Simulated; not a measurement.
# Refining one setting for NiAl (P1, 2 atoms in the cell)

```yaml
crystal:
  lattice:
    - [2.89000, 0.00000, 0.00000]
    - [0.00000, 2.89000, 0.00000]
    - [0.00000, 0.00000, 2.89000]
  atoms:
    - { symbol: Al, position: [0.50041, 0.49980, 0.50213] }
    - { symbol: Ni, position: [0.99959, 0.00020, 0.99787] }
```

Method: PBE, PAW files (plane waves).

The starting cell has typed, rounded lattice constants, without a prior relaxation at this level. Its atoms were displaced at random from the sites of space group no. 221. Spin polarisation is off. The program's pressure includes its estimate of the finite-basis (Pulay) stress.

Held fixed: kpoints.mp_grid.grid = 11 11 11; hamiltonian.xc = pbe; hamiltonian.pseudopotentials = {kind: paw} (an earlier, softer set of the program's PAW files); scf.occupations.method = cold; scf.occupations.width = 0.1 eV.

ΔF is the free energy per atom less that of the last row (16).

The series runs over basis.ecutrho_ratio = 2; 3; 4; 5; 6; 8; 10; 12; 16.

From which setting on does the pressure stay within 0.1 GPa of the last one?

From basis.ecutrho_ratio = 3 on; the one before it is off by 0.49 GPa. The value it settles on is 0.69 GPa at this level of theory and with the other settings as held.

From which setting on does the energy stay within 2 meV/atom of the last one?

From basis.ecutrho_ratio = 3 on; the one before it is off by 4.7 meV/atom.

```
basis.ecutrho_ratio  ΔF (meV/atom)  pressure (GPa)  largest force (eV/Å)
-------------------  -------------  --------------  --------------------
2                             -4.7            1.18                 0.072
3                            -0.09            0.70                 0.072
4                             0.00            0.69                 0.072
5                             0.00            0.69                 0.072
6                             0.00            0.69                 0.072
8                             0.00            0.69                 0.072
10                            0.00            0.69                 0.072
12                            0.00            0.69                 0.072
16                            0.00            0.69                 0.072
```

Keys are those of the program.
